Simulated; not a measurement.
# Be2C, pressure series

Base system: Be$_{2}$C (space group Fm-3m, No. 225; a = 4.328 Å).

Cell and atoms are relaxed at each pressure.

Method: PBE, no SOC.

```tsv
pressure (GPa)	volume per atom (Å³/atom)
-2	6.826
-1	6.791
0	6.758
0.3	?
1.5	6.709
3	6.661
5	6.600
7.5	6.526
10	6.456
```

Q: Fit the third-order Birch–Murnaghan form P(V) = (3B₀/2)[(V₀/V)^(7/3) − (V₀/V)^(5/3)]·[1 + (3/4)(B₀′ − 4)((V₀/V)^(2/3) − 1)] (squares taken in P) to the rows shown and predict the withheld row.

A: Least squares on the printed values gives V₀ = 6.758 Å³/atom, B₀ = 203 GPa, B₀′ = 3.2; this predicts 6.748 Å³/atom, and the run gives 6.748 Å³/atom, in agreement.

Load acts through the strain it causes; cell and atoms are relaxed under it. Whether these cells are dynamically stable was not tested. Competing high-pressure phases were not computed.
